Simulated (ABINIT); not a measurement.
**Several settings converged on Ag (Fm-3m, 1 atom in the cell)**

```xyz
1
Lattice="0.0000 2.0552 2.0552 2.0552 0.0000 2.0552 2.0552 2.0552 0.0000" Properties=species:S:1:pos:R:3 pbc="T T T"
Ag     0.0000     0.0000     0.0000
```

Base method: PBE, norm-conserving pseudopotentials (PseudoDojo nc-sr-05 PBE standard) (plane waves; ABINIT).

Base settings: pseudos = [Ag.upf]; ecut = 1116 eV; ixc = 11; occopt = 3; tsmear = 0.00367493 Ha; ngkpt = 8 8 8; nshiftk = 1; shiftk = 0 0 0; potentials = PseudoDojo nc-sr-05 PBE standard; nband = 15.

**The width of Fermi-Dirac smearing**

In this ladder: ngkpt = 13 13 13.

Narrow widths need finer meshes than wide ones, so the last steps can hold mesh noise.

Only quantities that move along the ladder and can be compared are tabulated; pressure and forces are left out, as mesh noise rules them at narrow widths.

| tsmear | free energy less the last step's (meV/atom) |
|---|---|
| 0.0367493 Ha | -549.06 |
| 0.0183747 Ha | -110.61 |
| 0.0110248 Ha | -39.85 |
| 0.00734986 Ha | -18.06 |
| 0.00367493 Ha | -4.08 |
| 0.00183747 Ha | 0.00 |

Widest tsmear that holds the free energy within 5 meV/atom: not settled: the last two steps still differ by 4.1 meV/atom, over half the tolerance, so the ladder does not show it.

**The width of Methfessel-Paxton smearing**

In this ladder: occopt = 6; ngkpt = 13 13 13.

Narrow widths need finer meshes than wide ones, so the last steps can hold mesh noise.

Only quantities that move along the ladder and can be compared are tabulated; pressure and forces are left out, as mesh noise rules them at narrow widths.

```tsv
tsmear	free energy less the last step's (meV/atom)
0.0367493 Ha	-2.99
0.0183747 Ha	-1.74
0.0110248 Ha	-0.70
0.00734986 Ha	-0.39
0.00367493 Ha	-0.14
0.00183747 Ha	0.00
```

Widest tsmear that holds the free energy within 1 meV/atom of the last step, with all finer ones: 0.0110248 Ha; the step before is off by 1.7 meV/atom.

On the base run: the starting cell has typed, rounded lattice constants, without a prior relaxation at this level. Its lattice was rescaled by up to half a per cent. In the base run, with a pressure of about 3 GPa the cell is away from its equilibrium volume at this level.

Left out of this page: 4 runs of the series outside the window shown, repeating another row's setting, or not comparable.
